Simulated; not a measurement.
**ZnCu2SnS4: response to strain**

Start from ZnCu$_{2}$SnS$_{4}$ (space group I-4, No. 82; a = 5.317 Å, c = 10.643 Å). Axes: x, y, z lie along a, b, c of the conventional cell.

Strains are applied to the cell and any free atomic positions relax.

Level of theory: DFT with LDA, PAW potentials and a 420 eV plane-wave cutoff, scalar-relativistic without spin-orbit coupling.

Notes on the quantities. energy relative to the base: free energy F.

```json
[
 {"case": "base", "energy relative to the base": "0 meV/atom", "band gap": "0.14 eV", "shortest interatomic distance": "2.245 Å"},
 {"case": "tensor shear ε_xz = +1.20 %", "energy relative to the base": "+1.6 meV/atom", "band gap": "___", "shortest interatomic distance": "2.244 Å"},
 {"case": "tensor shear ε_xz = +0.80 %", "energy relative to the base": "___", "band gap": "___", "shortest interatomic distance": "2.245 Å"},
 {"case": "tensor shear ε_xz = +0.40 %", "energy relative to the base": "+0.2 meV/atom", "band gap": "0.13 eV", "shortest interatomic distance": "2.245 Å"}
]
```

### Question
Complete the table.

### Answer

- tensor shear ε_xz = +1.20 %, band gap: 0.11 eV
- tensor shear ε_xz = +0.80 %, energy relative to the base: +0.7 meV/atom
- tensor shear ε_xz = +0.80 %, band gap: 0.12 eV

No phonon test of stability was made. The final runs are not spin-polarised. The zero or small gap of ZnCu2SnS4 can change with the level of theory.
